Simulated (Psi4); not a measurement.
Psi4 1.11, TPSS/def2-svp: Ba(Br)2 ([Br][Ba][Br]), 3 atoms. The geometry is a generated start, not checked to be a minimum at this level.

```json
{
 "task": "gradient",
 "method": "tpss",
 "basis": "def2-svp",
 "memory": "7 GB",
 "scf_type": "df (default)",
 "guess": "auto, which took SAD (default)",
 "diis_max_vecs": "10 (default)",
 "scf_initial_accelerator": "adiis (default)",
 "e_convergence": "1e-08 (default)",
 "d_convergence": "1e-08 (default)",
 "effective_core_potentials": "those of the basis set, past Kr",
 "basis functions (reference run)": "94",
 "grid points (reference run)": "556155"
}
```

```xyz
3

Ba     0.0897     0.0024    -0.0048
Br    -0.2945     2.1984    -1.7330
Br     0.2049    -2.2007     1.7378
```

Yardstick: the run with dft_radial_points = 200, dft_spherical_points = 974, dft_pruning_scheme = none (default), which is not proven converged either. Single runs; times are not shown.

Settings tried, all else as in the reference:
- dft_radial_points = 150, dft_spherical_points = 770
- dft_radial_points = 99, dft_spherical_points = 590
- dft_radial_points = 35, dft_spherical_points = 110
- dft_radial_points = 75 (default), dft_spherical_points = 302 (default), dft_pruning_scheme = robust
- dft_radial_points = 50, dft_spherical_points = 194
- dft_radial_points = 25, dft_spherical_points = 50
- dft_radial_points = 75 (default), dft_spherical_points = 302 (default), dft_pruning_scheme = treutler
- dft_radial_points = 75 (default), dft_spherical_points = 434
- dft_radial_points = 99, dft_spherical_points = 590, dft_pruning_scheme = treutler
- dft_radial_points = 75 (default), dft_spherical_points = 302 (default)

Task: Which settings reproduce the reference to 0.10 meV/atom in energy, 1.0 meV/Å in forces (largest component)?

Result: Within it: dft_radial_points = 150, dft_spherical_points = 770. Outside: dft_radial_points = 99, dft_spherical_points = 590, dft_pruning_scheme = treutler; dft_radial_points = 99, dft_spherical_points = 590; dft_radial_points = 75 (default), dft_spherical_points = 434; dft_radial_points = 75 (default), dft_spherical_points = 302 (default), dft_pruning_scheme = robust; dft_radial_points = 75 (default), dft_spherical_points = 302 (default); dft_radial_points = 75 (default), dft_spherical_points = 302 (default), dft_pruning_scheme = treutler; dft_radial_points = 50, dft_spherical_points = 194; dft_radial_points = 35, dft_spherical_points = 110; dft_radial_points = 25, dft_spherical_points = 50.

```csv
setting,grid points,energy against the reference,difference in forces (largest component)
the reference,556155,—,—
"dft_radial_points = 150, dft_spherical_points = 770",330381,+0.0067 meV/atom,0.27 meV/Å
"dft_radial_points = 99, dft_spherical_points = 590, dft_pruning_scheme = treutler",114322,−0.51 meV/atom,1.9 meV/Å
"dft_radial_points = 99, dft_spherical_points = 590",167698,−0.51 meV/atom,1.8 meV/Å
"dft_radial_points = 75 (default), dft_spherical_points = 434",93599,+1.9 meV/atom,8.5 meV/Å
"dft_radial_points = 75 (default), dft_spherical_points = 302 (default), dft_pruning_scheme = robust",51713,+2.1 meV/atom,16 meV/Å
"dft_radial_points = 75 (default), dft_spherical_points = 302 (default)",65453,+2.1 meV/atom,16 meV/Å
"dft_radial_points = 75 (default), dft_spherical_points = 302 (default), dft_pruning_scheme = treutler",45905,+2.1 meV/atom,16 meV/Å
"dft_radial_points = 50, dft_spherical_points = 194",28342,−51 meV/atom,150 meV/Å
"dft_radial_points = 35, dft_spherical_points = 110",11246,−550 meV/atom,190 meV/Å
"dft_radial_points = 25, dft_spherical_points = 50",3664,+2000 meV/atom,170 meV/Å
```

Total energies are compared; such shifts often cancel in part in energy differences. The gradients leave out the derivatives of the grid weights. Also tried and not ranked: dft_radial_points = 99, dft_spherical_points = 590, dft_pruning_scheme = robust (same energy as a listed run). The tolerance is a choice made for this comparison.
